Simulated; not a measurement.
Consider TaN in the rock salt structure (space group Fm-3m, No. 225; relaxed with 0.1 eV smearing).

```
TaN
1.0
    0.00000     2.20876     2.20876
    2.20876     0.00000     2.20876
    2.20876     2.20876     0.00000
N Ta
1 1
Cartesian
  0.00000   0.00000   0.00000
  2.20876   2.20876   2.20876
```

Cartesian axes are those of the cell as printed.

Level of theory: PBE/PAW, no spin-orbit coupling.

Strains are applied to the cell and any free atomic positions relax; under biaxial strain the out-of-plane vector relaxes too.

One change was made to it. Results:

The shortest interatomic distance drops by 0.013 Å (2.209 Å → 2.196 Å); the energy increases by 25 meV/atom.

Question: Name the change that was made.
(A) isotropic strain +3.04 %
(B) biaxial strain −1.10 %, plane normal [110], relaxed out of plane
(C) tensor shear ε_xy = −0.18 %
(D) tensor shear ε_yz = +0.16 %
(E) strain tensor (xx, yy, zz, yz, xz, xy) = (−0.61, +0.52, +3.16, +1.03, −0.52, +1.72) %

Answer: E, strain tensor (xx, yy, zz, yz, xz, xy) = (−0.61, +0.52, +3.16, +1.03, −0.52, +1.72) %. For comparison, the energy relative to the base in the other runs: isotropic strain +3.04 % gives +83 meV/atom; biaxial strain −1.10 %, plane normal [110], relaxed out of plane gives +3.9 meV/atom; tensor shear ε_xy = −0.18 % gives 0.0 meV/atom; tensor shear ε_yz = +0.16 % gives 0.0 meV/atom.

Whether these cells are dynamically stable was not tested. The final runs are not spin-polarised. This is not the structure that TaN has at room temperature and ambient pressure.
